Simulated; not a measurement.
## Response to strain in HfO2

Start from HfO2 in the fluorite structure (space group Fm-3m, No. 225).

```xyz
3
Lattice="0.0000 2.5005 2.5005 2.5005 0.0000 2.5005 2.5005 2.5005 0.0000" Properties=species:S:1:pos:R:3 pbc="T T T"
Hf     0.0000     0.0000     0.0000
O      1.2503     1.2503     1.2503
O      3.7508     3.7508     3.7508
```

Cartesian axes are those of the cell as printed.

Strains are applied to the cell and any free atomic positions relax; under biaxial strain the out-of-plane vector relaxes too.

All numbers come from LDA, without spin-orbit coupling.

Notes on the quantities. pressure: mean of the normal stresses, compression positive.

```json
[
 {"case": "base", "ratio −ε⊥/ε∥": "–", "pressure": "0.00 GPa", "gap character": "–", "electron mass": "1.1 mₑ along k, 0.68 mₑ across (at X)"},
 {"case": "biaxial strain −2.50 %, plane normal [001], relaxed out of plane", "ratio −ε⊥/ε∥": "0.43", "pressure": "12.32 GPa", "gap character": "indirect, X → Γ", "electron mass": "0.34 mₑ out of plane, 0.97 mₑ in plane (at Γ)"},
 {"case": "biaxial strain −2.00 %, plane normal [001], relaxed out of plane", "ratio −ε⊥/ε∥": "0.42", "pressure": "9.69 GPa", "gap character": "indirect, X → Γ", "electron mass": "0.36 mₑ out of plane, 0.99 mₑ in plane (at Γ)"},
 {"case": "biaxial strain −1.50 %, plane normal [001], relaxed out of plane", "ratio −ε⊥/ε∥": "0.42", "pressure": "7.14 GPa", "gap character": "indirect, X → Γ", "electron mass": "0.38 mₑ out of plane, 1.0 mₑ in plane (at Γ)"},
 {"case": "biaxial strain −1.00 %, plane normal [001], relaxed out of plane", "ratio −ε⊥/ε∥": "0.41", "pressure": "4.68 GPa", "gap character": "direct at X", "electron mass": "–"},
 {"case": "biaxial strain −0.50 %, plane normal [001], relaxed out of plane", "ratio −ε⊥/ε∥": "–", "pressure": "(withheld)", "gap character": "direct at X", "electron mass": "1.1 mₑ along k, 0.68 mₑ across (at X)"},
 {"case": "biaxial strain +1.00 %, plane normal [001], relaxed out of plane", "ratio −ε⊥/ε∥": "0.38", "pressure": "-4.38 GPa", "gap character": "direct at M", "electron mass": "1.1 mₑ along k, 0.68 mₑ across (at X)"},
 {"case": "biaxial strain +2.00 %, plane normal [001], relaxed out of plane", "ratio −ε⊥/ε∥": "0.37", "pressure": "-8.46 GPa", "gap character": "indirect, M → Γ", "electron mass": "1.7 mₑ out of plane, 0.54 mₑ in plane (at Γ)"},
 {"case": "biaxial strain +2.50 %, plane normal [001], relaxed out of plane", "ratio −ε⊥/ε∥": "0.36", "pressure": "-10.39 GPa", "gap character": "indirect, M → Γ", "electron mass": "1.7 mₑ out of plane, 0.54 mₑ in plane (at Γ)"},
 {"case": "biaxial strain +3.00 %, plane normal [001], relaxed out of plane", "ratio −ε⊥/ε∥": "0.36", "pressure": "-12.26 GPa", "gap character": "indirect, M → Γ", "electron mass": "1.7 mₑ out of plane, 0.54 mₑ in plane (at Γ)"}
]
```

Task: Complete the table.

Result: 
- biaxial strain −0.50 %, plane normal [001], relaxed out of plane, pressure: 2.29 GPa

With Hf present, leaving out spin-orbit coupling can change the band edges. Effective masses come from finite differences of ±0.01 Å⁻¹. Along k means along the line from Γ to the band edge. Whether these cells are dynamically stable was not tested. This is not the structure that HfO2 has at room temperature and ambient pressure. k-point labels follow each cell's own Brillouin zone.
